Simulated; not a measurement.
Computed paths: Al vacancy in zinc-blende AlSb, charge state -3

Defect: Al vacancy in zinc-blende AlSb, charge state -3. These are PBE, PAW (plane waves to 420 eV) values and carry that method's errors.

Cell of 64 host sites held at the relaxed PBE lattice; one k-point at (0.250, 0.250, 0.250); Fermi-Dirac width 0.01 eV, spin-restricted; finite-size errors left in. Energies are static. Spin-orbit coupling is left out. The charge state is imposed; whether it is stable for some Fermi level was not computed. Forms of the defect that were not tried may lie lower.

Barriers: single points on a 2×2×2 k-point mesh shifted by half a step at the bands' geometries.

```
Route                                       Start site over the lowest site run (eV)  Hop (Å)  Forward barrier (eV)  Backward barrier (eV)                 Neighbours at the start    Neighbours at the saddle  Saddle order  Forward, on the band's own sampling (eV)
------------------------------------------  ----------------------------------------  -------  --------------------  ---------------------  --------------------------------------  --------------------------  ------------  ----------------------------------------
a nearby Al atom hops onto the vacant site                                      0.00     4.24                  1.52                   1.52  Sb at 2.67, Sb at 2.71, 2 Sb at 2.73 Å  Sb at 2.59, 2 Sb at 2.78 Å   not checked                                      1.53
```

Paths come from nudged elastic bands with a climbing image.  
